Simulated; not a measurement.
Take NaI in the rock salt structure (space group Fm-3m, No. 225; a = 6.528 Å) as the base. Axes: x, y, z lie along the cube axes.

Structures relaxed with Kohn–Sham DFT with the PBE functional, run with PAW and 420 eV plane waves, no spin-orbit coupling.

Base:

Simulated powder pattern, Cu Kα, λ = 1.54184 Å (kinematic, ideal powder, no thermal factors, no anomalous dispersion; the 8 strongest lines at most, above 2 %, up to 2θ = 90°):

```csv
2θ (°),I/Imax (%),hkl
23.61,87,(111)
27.32,100,(200)
39.03,76,(220)
46.12,43,(311)
48.29,27,(222)
61.96,18,(331)
63.76,34,(420)
70.69,25,(422)
```

The change: biaxial strain −0.50 %, plane normal [001], relaxed out of plane (Cartesian); in-plane vectors clamped, the third vector and the atoms free.

How do the reflections move or split?


Simulated powder pattern, Cu Kα, λ = 1.54184 Å (kinematic, ideal powder, no thermal factors, no anomalous dispersion; the 8 strongest lines at most, above 2 %, up to 2θ = 90°):

```tsv
2θ (°)	d (Å)	I/Imax (%)	hkl
23.66	3.760	100	(111)
27.25	3.273	39	(002)
27.46	3.248	76	(200)
39.07	2.305	59	(202)
39.23	2.296	29	(220)
46.33	1.960	33	(311)
48.42	1.880	31	(222)
71.00	1.328	19	(422)
```

The indices refer to the base's conventional cell; one index is shown for lines that coincide. The space group is now I4/mmm (No. 139).

Whether these cells are dynamically stable was not tested.
